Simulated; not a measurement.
Consider MoS2 (space group P6_3/mmc, No. 194; a = 3.109 Å, c = 11.709 Å; layered, stacked along the Cartesian z axis). Axes: x lies along a and z along c of the hexagonal cell.

Computed with plane-wave PAW DFT at the PBEsol-D3(BJ) level (unnamed code 420 eV), no spin-orbit coupling.

Base values:

The hole mass is 1.1 mₑ along c, 0.50 mₑ across (at Γ).

The change: a pure shear with ε_xz = ε_zx = 0.0100; the atoms relax in the strained cell.

What happens to the energy relative to the base, stress, hole mass and largest internal atomic displacement?

The energy goes up by 0.7 meV/atom; the stress (xx, yy, zz, yz, xz, xy; compression positive) is (0.00, 0.03, 0.06, 0.00, -0.65, 0.00) GPa; the hole mass goes from 1.1 mₑ along c, 0.50 mₑ across (at Γ) to 1.1 mₑ along z, 0.50 mₑ across (at Γ); the largest internal atomic displacement is 0.029 Å.

The levels and masses belong to the bands next to the band gap. Masses are band curvatures over ±0.01 Å⁻¹ around the edge. No phonon test of stability was made.
